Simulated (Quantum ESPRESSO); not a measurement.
**Quantum ESPRESSO run on a (001) slab of Hf (cut from a parent of space group no. 194; 4 atoms in the cell): self-consistent single point**

Method: PBE, SSSP 1.1.2 efficiency (PBE) pseudopotentials (plane waves; Quantum ESPRESSO).

This input was run:

```fortran
&control
    calculation = 'scf'
    prefix = 'run'
    outdir = './tmp'
    pseudo_dir = './'
    tprnfor = .true.
    tstress = .true.
/
&system
    ibrav = 4
    celldm(1) = 6.0583673129
    celldm(3) = 6.741494582763
    nat = 4
    ntyp = 1
    ecutwfc = 60
    occupations = 'smearing'
    smearing = 'fermi-dirac'
    degauss = 0.0073499
/
&electrons
    conv_thr = 1.0e-11
    mixing_beta = 0.3
/
ATOMIC_SPECIES
Hf   178.4900  Hf-sp.oncvpsp.upf
ATOMIC_POSITIONS crystal
Hf    0.6666666667    0.3333333333    0.3238810000
Hf    0.3333333333    0.6666666667    0.4412920000
Hf    0.6666666667    0.3333333333    0.5587030000
Hf    0.3333333333    0.6666666667    0.6761190000
K_POINTS automatic
6 6 1  0 0 0
```

Output (repeated stretches shortened):

```
     G-vector sticks info
     --------------------
     sticks:   dense  smooth     PW     G-vecs:    dense   smooth      PW
     Sum         595     595    187                81363    81363   13183

     bravais-lattice index     =            4
     lattice parameter (alat)  =       6.0584  a.u.
     unit-cell volume          =    1298.2359 (a.u.)^3
     number of atoms/cell      =            4
     number of atomic types    =            1
     number of electrons       =        48.00
     number of Kohn-Sham states=           29
     kinetic-energy cutoff     =      60.0000  Ry
     charge density cutoff     =     240.0000  Ry
     scf convergence threshold =      1.0E-11
     mixing beta               =       0.3000
     number of iterations used =            8  plain     mixing
     Exchange-correlation= PBE
                           (   1   4   3   4   0   0   0)

     crystal axes: (cart. coord. in units of alat)
               a(1) = (   1.000000   0.000000   0.000000 )
               a(2) = (  -0.500000   0.866025   0.000000 )
               a(3) = (   0.000000   0.000000   6.741495 )

     reciprocal axes: (cart. coord. in units 2 pi/alat)
               b(1) = (  1.000000  0.577350 -0.000000 )
               b(2) = (  0.000000  1.154701  0.000000 )
               b(3) = (  0.000000 -0.000000  0.148335 )

     ./Hf-sp.oncvpsp.upf
     Pseudo is Norm-conserving + core correction, Zval = 12.0
     Using radial grid of 1656 points,  8 beta functions with:

     atomic species   valence    mass     pseudopotential
     Hf               12.00   178.49000     Hf( 1.00)

     12 Sym. Ops., with inversion, found

   Cartesian axes

     site n.     atom                  positions (alat units)
         1        Hf     tau(   1) = (   0.5000000   0.2886751   2.1834420  )
         2        Hf     tau(   2) = (  -0.0000000   0.5773503   2.9749676  )
         3        Hf     tau(   3) = (   0.5000000   0.2886751   3.7664932  )
         4        Hf     tau(   4) = (  -0.0000000   0.5773503   4.5580526  )

     number of k points=     7  Fermi-Dirac smearing, width (Ry)=  0.0073
                       cart. coord. in units 2pi/alat
        k(    1) = (   0.0000000   0.0000000   0.0000000), wk =   0.0555556
        k(    2) = (   0.0000000   0.1924501   0.0000000), wk =   0.3333333
        k(    3) = (   0.0000000   0.3849002   0.0000000), wk =   0.3333333
        k(    4) = (   0.0000000  -0.5773503   0.0000000), wk =   0.1666667
        k(    5) = (   0.1666667   0.2886751   0.0000000), wk =   0.3333333
        k(    6) = (   0.1666667   0.4811252   0.0000000), wk =   0.6666667
        k(    7) = (   0.3333333   0.5773503   0.0000000), wk =   0.1111111

     Dense  grid:    81363 G-vectors     FFT dimensions: (  30,  30, 216)

     Initial potential from superposition of free atoms

     starting charge      47.9926, renormalised to      48.0000

     negative rho (up, down):  1.490E-05 0.000E+00

     Self-consistent Calculation

     iteration #  1     ecut=    60.00 Ry     beta= 0.30
     Davidson diagonalization with overlap
     ethr =  1.00E-02,  avg # of iterations =  2.6

     negative rho (up, down):  3.662E-07 0.000E+00

     total energy              =    -449.93269365 Ry
     estimated scf accuracy    <       2.82047275 Ry

     iteration #  2     ecut=    60.00 Ry     beta= 0.30
     Davidson diagonalization with overlap
     ethr =  5.88E-03,  avg # of iterations =  6.9

     total energy              =    -449.31575679 Ry
     estimated scf accuracy    <      60.41752498 Ry

     iteration #  3     ecut=    60.00 Ry     beta= 0.30
     Davidson diagonalization with overlap
     ethr =  5.88E-03,  avg # of iterations =  5.6

     total energy              =    -451.21931791 Ry
     estimated scf accuracy    <       1.71671721 Ry

   [... 17 blocks of this kind left out ...]

     iteration # 21     ecut=    60.00 Ry     beta= 0.30
     Davidson diagonalization with overlap
     ethr =  1.82E-13,  avg # of iterations =  2.7

     total energy              =    -451.17428817 Ry
     estimated scf accuracy    <          4.8E-11 Ry

     iteration # 22     ecut=    60.00 Ry     beta= 0.30
     Davidson diagonalization with overlap
     ethr =  1.00E-13,  avg # of iterations =  4.6

     End of self-consistent calculation

          k = 0.0000 0.0000 0.0000 ( 10199 PWs)   bands (ev):

   -57.6884 -57.6714 -57.2248 -57.1893 -26.4874 -26.4352 -25.9982 -25.9859
   -25.9859 -25.9690 -25.9690 -25.6256 -25.5980 -25.5980 -25.5354 -25.5354
    -2.2778  -1.2866  -0.0765   0.7854   4.5186   4.6461   5.0891   5.1205
     5.7410   5.7410   5.7843   5.7843   5.8250

          k = 0.0000 0.1925 0.0000 ( 10259 PWs)   bands (ev):

   -57.6799 -57.6629 -57.2144 -57.1828 -26.4487 -26.4136 -26.1398 -26.1173
   -26.0189 -26.0020 -25.9735 -25.7490 -25.6567 -25.6358 -25.6130 -25.5607
    -1.4976  -0.5404   0.6753   1.5654   4.1337   4.2407   4.5367   4.8271
     5.0319   5.1383   5.6148   5.9525   6.2728

   [... 5 blocks of this kind left out ...]

     the Fermi energy is     4.6109 ev

!    total energy              =    -451.17428817 Ry
     estimated scf accuracy    <          4.8E-12 Ry
     smearing contrib. (-TS)   =      -0.01681240 Ry
     internal energy E=F+TS    =    -451.15747577 Ry

     The total energy is F=E-TS. E is the sum of the following terms:
     one-electron contribution =   -1889.43543595 Ry
     hartree contribution      =     942.70824350 Ry
     xc contribution           =    -113.73351955 Ry
     ewald contribution        =     609.30323623 Ry

     convergence has been achieved in  22 iterations

     Forces acting on atoms (cartesian axes, Ry/au):

     atom    1 type  1   force =     0.00000000    0.00000000    0.02156353
     atom    2 type  1   force =     0.00000000    0.00000000   -0.03067477
     atom    3 type  1   force =     0.00000000    0.00000000    0.03067477
     atom    4 type  1   force =     0.00000000    0.00000000   -0.02156353

     Total force =     0.053027     Total SCF correction =     0.000012

          total   stress  (Ry/bohr**3)                   (kbar)     P=      -19.09
  -0.00013172  -0.00000000   0.00000000          -19.38       -0.00        0.00
  -0.00000000  -0.00013172   0.00000000           -0.00      -19.38        0.00
   0.00000000   0.00000000  -0.00012590            0.00        0.00      -18.52

   JOB DONE.
```

The run converged in 22 iterations.

The starting cell has typed, rounded lattice constants, without a prior relaxation at this level. The slab is cut from that crystal, and its faces are unrelaxed. Its lattice was rescaled by up to half a per cent.

Cost on one core of a shared machine: roughly 60 s.
